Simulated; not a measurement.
Start from SrO in the rock salt structure (space group Fm-3m, No. 225; a = 5.122 Å). Axes: x, y, z lie along the cube axes.

Calculations: PBEsol (PAW, no spin-orbit coupling).

For the base:

| Item | Result |
|---|---|
| Valence-band top at Γ | 0.00, 0.00, 0.00 eV |
| Shortest interatomic distance | 2.561 Å |
| Valley order | X along ⟨100⟩ 3.20 eV; Γ 3.93 eV |

Modification: compressive biaxial strain of 1.50 % in the plane normal to [001], as in epitaxy on a mismatched substrate; the out-of-plane cell vector and the atoms relax.

Question: Predict the new energy relative to the base.

Answer: The energy rises by 5.2 meV/atom.

Question: How does this affect the valence-band top at Γ?

Answer: The valence-band top at Γ (three highest levels, from the VBM) goes from 0.00, 0.00, 0.00 eV to 0.00, 0.00, -0.09 eV.

Question: What happens to the shortest interatomic distance?

Answer: The shortest interatomic distance decreases by 0.038 Å to 2.523 Å.

Question: Predict the new valley order.

Answer: The valley order (the lowest conduction-band minima on the path, energy above the VBM, named in the base's zone) becomes X along [100] 3.12 eV; X along [001] 3.21 eV; Γ 4.05 eV (base: X along ⟨100⟩ 3.20 eV; Γ 3.93 eV).

The levels and masses belong to the bands next to the band gap. No phonon test of stability was made.
